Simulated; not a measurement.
Worked example: self-consistent single point of CaV₄O₁₀ (P1, 15 atoms in the cell) in the unnamed code.

Computed with LDA (PW92)+U, default PAW files made with PBE (plane waves; the unnamed code).

```yaml
crystal:
  lattice:
    - [11.34941, 0.00000, 0.00000]
    - [0.00000, 1.85715, 5.67090]
    - [0.00000, -1.85715, 5.67090]
  atoms:
    - { symbol: Ca, position: [0.49871, 0.90555, 0.89159] }
    - { symbol: V, position: [0.34837, 0.20131, 0.20101], spin: 2.0 }
    - { symbol: V, position: [0.65408, 0.20055, 0.20190], spin: 2.0 }
    - { symbol: V, position: [0.14832, 0.78093, 0.79864] }
    - { symbol: V, position: [0.84824, 0.79625, 0.78229] }
    - { symbol: O, position: [0.99613, 0.72770, 0.73466] }
    - { symbol: O, position: [0.50016, 0.29463, 0.27943] }
    - { symbol: O, position: [0.82267, 0.25325, 0.24623] }
    - { symbol: O, position: [0.17868, 0.25763, 0.24332] }
    - { symbol: O, position: [0.67784, 0.75558, 0.76017] }
    - { symbol: O, position: [0.32198, 0.74791, 0.77066] }
    - { symbol: O, position: [0.37159, 0.05077, 0.06787] }
    - { symbol: O, position: [0.62847, 0.04819, 0.06592] }
    - { symbol: O, position: [0.13817, 0.93900, 0.92503] }
    - { symbol: O, position: [0.86659, 0.93620, 0.92674] }
```
(The spins are starting values, not results.)

Reference input (self-consistent single point, DFT, LDA (PW92)+U, plane waves, default PAW files made with PBE): basis.ecutwfc = 420 eV; kpoints.mp_grid.grid = 2 5 5; kpoints.mp_grid.shift = 0.5 0.5 0.5; hamiltonian.xc = lda; hamiltonian.pseudopotentials = {kind: paw} (the program's default PAW files); hamiltonian.hubbard.sites = [{species: V, l: d, u_eff: 3.25}] eV; magnetization.spin_polarized = true; scf.occupations.method = gaussian; scf.occupations.width = 0.02 eV. This run's input differs from it in these lines:

Unnamed-code input:
```diff
@@ -23,3 +23,3 @@
 basis:
-  ecutwfc: 420.0
+  ecutwfc: 545.0
 kpoints:
```

Log, with long lists cut:

```
SCF iter   1: F=—  HF=-18774.693862 eV  |F-HF|=—  |Δ(HF+E_count)|=         —  Δρ=1.03e-1 (↑1.03e-1 ↓7.44e-2)  dr2=2.15e2  dr2_m=1.23e0  M=5.281 μB ∫|m|=6.137 μB  β_m=1.00  ethr=3.10e-3  ⟨swp⟩=11.7  Hψ=20151  notcnv=0
all-band conjugate gradients solve this SCF's bands
preconditioner: auto → Kerker (q_TF=auto, 2.439 Å⁻¹)
spin=Collinear: Kerker preconditioning applied to the charge; magnetization (m = ρ↑ − ρ↓) channel mixes plain (no charge-response kernel on spin).
   [... lines left out ...]
Mixer restart at iter 23: flushing history
SCF iter  24: F=-18764.322917 eV  HF=-18764.322918 eV  |F-HF|=2.50e-7  |Δ(HF+E_count)|=   3.41e-8  Δρ=4.68e-6 (↑4.46e-6 ↓4.68e-6)  dr2=2.67e-7  dr2_m=6.46e-10  M=2.000 μB ∫|m|=2.607 μB  β_m=1.00  ethr=9.88e-12  ⟨swp⟩=2.0  Hψ=6381  notcnv=0  κ⁻¹=1.0e0(r=1)
SCF iter  25: F=-18764.322918 eV  HF=-18764.322918 eV  |F-HF|=3.29e-8  |Δ(HF+E_count)|=   2.56e-8  Δρ=1.80e-6 (↑1.80e-6 ↓1.48e-6)  dr2=3.53e-8  dr2_m=4.64e-10  M=2.000 μB ∫|m|=2.607 μB  ethr=9.88e-12  ⟨swp⟩=1.0  Hψ=10481  notcnv=0
SCF 1 converged in 25 iterations: F = -18764.322918 eV  dr2 = 3.53e-8
WARN: an SCF from antiferromagnetic starting moments (0.00, -2.00, 2.00, 0.00, 0.00, 0.00, 0.00, 0.00, 0.00, 0.00, 0.00, 0.00, 0.00, 0.00, 0.00 Bohr magnetons, …
   [... lines left out ...]
Absolute magnetization: 2.6146 μB (∫|ρ↑−ρ↓|, with the PAW one-centre terms)
Free energy (F): -18764.322918 eV
Fermi energy:    4.236724 eV
   [... lines left out ...]
--- Stress (GPa, compression-positive) ---
      -10.296115       0.168147      -0.738310
        0.168146      -8.047134      -0.266824
       -0.738309      -0.266824     -12.960873
  P = ⅓ Tr σ = -10.4347 GPa (-104.347 kbar)
  The stress holds the Pulay correction. Without it, at fixed plane waves, as pw.x and ABINIT print it: P = -10.4434 GPa
Occupation matrices written to occupation_matrices
```

The run converged in 25 iterations. 

The starting cell comes from a database of computed structures (which also holds hypothetical and non-ambient phases and stackings), without a prior relaxation at this level. Its atoms were displaced at random from the sites of space group no. 38. The magnetic order is the one reached from the typed start; others were not searched systematically. With U or open f shells several self-consistent states can exist. The program warned that, by what it read of turns of the moments, another magnetic order lies lower. Forces in this geometry exceed 1 eV/Å. The unnamed code's pressure includes its estimate of the finite-basis (Pulay) stress.

These are the values that this program gave, and no reference: magnets with a U can end in a higher state.

Cost on one core of a shared machine: roughly 10 min.
